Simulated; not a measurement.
Substrate model: alpha-Al2O3(0001), fully hydroxylated, (sqrt3 x sqrt3)R30 cell, 3 oxygen layers, lowest OH layer fixed; cell 8.3 x 8.3 Å at 120°; about 4 Å thick over its heavy atoms, 18 atoms held. Method: PBE-D3(BJ) (plane waves to 420 eV, PAW). k mesh 1 x 1 x 1. The slab states were run without spin polarisation. Results hold for this slab, coverage and mesh. No zero-point or entropy terms are included. Relaxed states are local minima reached from one prepared geometry each.

One NH3 a cell is brought to alpha-Al2O3(0001). Relaxed result near the molecule:

| atom | x (Å) | y (Å) | z (Å) |
|---|---|---|---|
| O(1) | -1.679 | 2.820 | 6.196 |
| O(3) | -3.906 | 4.161 | 6.123 |
| O(7) | -4.018 | 1.317 | 6.190 |
| H(49) | -0.701 | 2.810 | 6.191 |
| H(51) | -3.737 | 4.052 | 7.087 |
| H(52) | -5.894 | 0.214 | 7.018 |
| H(53) | -1.246 | 0.546 | 7.029 |
| H(54) | -1.554 | 4.844 | 6.994 |
| H(55) | -4.472 | 2.179 | 6.123 |
| N(a0) | -3.425 | 3.060 | 8.666 |
| H(a1) | -3.858 | 3.000 | 9.588 |
| H(a2) | -3.665 | 2.210 | 8.140 |
| H(a3) | -2.413 | 3.023 | 8.793 |

Question: What is the adsorption energy against the free NH3 and the slab before, and how much of it is dispersion?

Answer: -0.47 eV (negative: bound); the D3 term gives -0.19 eV of it. Hydrogen-bond contacts: N(a0)...H(51) 1.89 Å, H(a2)...O(7) 2.17 Å (weak).
